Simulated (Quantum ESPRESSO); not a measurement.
Input and output of a self-consistent single point for a (111) slab of Na2Te (cut from a parent of space group no. 225; 6 atoms in the cell) (Quantum ESPRESSO).

Method of the run: LDA (PZ), GBRV 1.5 ultrasoft (LDA) pseudopotentials (plane waves; Quantum ESPRESSO).

```yaml
crystal:
  lattice:
    - [5.15322, 0.00000, 0.00000]
    - [2.57661, 4.46282, 0.00000]
    - [0.00000, 0.00000, 20.31140]
  atoms:
    - { symbol: Na, position: [0.00000, 0.00000, 0.34463] }
    - { symbol: Na, position: [0.66667, 0.66667, 0.44821] }
    - { symbol: Na, position: [0.33333, 0.33333, 0.55179] }
    - { symbol: Na, position: [0.00000, 0.00000, 0.65537] }
    - { symbol: Te, position: [0.33333, 0.33333, 0.39642] }
    - { symbol: Te, position: [0.66667, 0.66667, 0.60358] }
```

Reference input (self-consistent single point, DFT, LDA (PZ), plane waves, GBRV 1.5 ultrasoft (LDA) pseudopotentials): ecutwfc = 40 Ry; ecutrho = 200 Ry; occupations = smearing; smearing = fermi-dirac; degauss = 0.00147 Ry; potentials = {Na: na_lda_v1.5.uspp.F.UPF, Te: te_lda_v1.uspp.F.UPF}; K_POINTS = automatic 3 3 1 0 0 0; conv_thr = 1e-10 Ry; mixing_beta = 0.3. This run's input differs from it in these lines:

```diff
@@ -33,3 +33,3 @@
 K_POINTS automatic
-3 3 1  0 0 0
+10 10 1  0 0 0
 CELL_PARAMETERS angstrom
```

Output (repeated stretches shortened):

```
     Self-consistent Calculation

     iteration #  1     ecut=    40.00 Ry     beta= 0.30

     Threshold (ethr) on eigenvalues was too large:
     Diagonalizing with lowered threshold

     negative rho (up, down):  4.311E-04 0.000E+00

     total energy              =    -433.93713980 Ry
     estimated scf accuracy    <       0.28523453 Ry

     iteration #  2     ecut=    40.00 Ry     beta= 0.30

     negative rho (up, down):  2.989E-04 0.000E+00

     total energy              =    -433.94622608 Ry
     estimated scf accuracy    <       0.04740405 Ry

     iteration #  3     ecut=    40.00 Ry     beta= 0.30

     negative rho (up, down):  2.030E-04 0.000E+00

     total energy              =    -433.95128343 Ry
     estimated scf accuracy    <       0.00701112 Ry

   [... 8 blocks of this kind left out ...]

     iteration # 12     ecut=    40.00 Ry     beta= 0.30

     negative rho (up, down):  2.810E-05 0.000E+00

     total energy              =    -433.95166948 Ry
     estimated scf accuracy    <          1.8E-10 Ry

     iteration # 13     ecut=    40.00 Ry     beta= 0.30

     negative rho (up, down):  2.937E-05 0.000E+00
     End of self-consistent calculation

     the Fermi energy is    -1.0287 ev

!    total energy              =    -433.95166949 Ry
     estimated scf accuracy    <          2.7E-11 Ry
     smearing contrib. (-TS)   =      -0.00000000 Ry
     internal energy E=F+TS    =    -433.95166949 Ry

     convergence has been achieved in  13 iterations

     negative rho (up, down):  2.937E-05 0.000E+00

     Forces acting on atoms (cartesian axes, Ry/au):

     atom    1 type  1   force =    -0.00000000   -0.00000000    0.01124239
     atom    2 type  1   force =    -0.00000000    0.00000000    0.00148743
     atom    3 type  1   force =     0.00000000    0.00000000   -0.00148743
     atom    4 type  1   force =    -0.00000000    0.00000000   -0.01124239
     atom    5 type  2   force =     0.00000000    0.00000000   -0.00511058
   [... lines left out ...]
     Total force =     0.017591     Total SCF correction =     0.000017
   [... lines left out ...]

     negative rho (up, down):  2.937E-05 0.000E+00
          total   stress  (Ry/bohr**3)                   (kbar)     P=       -8.09
  -0.00006654  -0.00000000   0.00000000           -9.79       -0.00        0.00
  -0.00000000  -0.00006654   0.00000000           -0.00       -9.79        0.00
   0.00000000   0.00000000  -0.00003181            0.00        0.00       -4.68

   JOB DONE.
```

The run converged in 13 iterations. Against the reference run the free energy goes down by 11.5 meV/atom, the largest force moves little (0.295 to 0.289 eV/Å) and the gap on the mesh goes from 1.877 to 1.897 eV.

The starting cell comes from a database of computed structures (which also holds hypothetical and non-ambient phases and stackings), without a prior relaxation at this level. The slab is cut from that crystal, and its faces are unrelaxed. Its lattice was rescaled by up to half a per cent. Spin-orbit coupling is off. Spin polarisation is off, though cut faces can carry moments; a gap of a slab can lie between surface states.

Cost on one core of a shared machine: roughly 2 min.
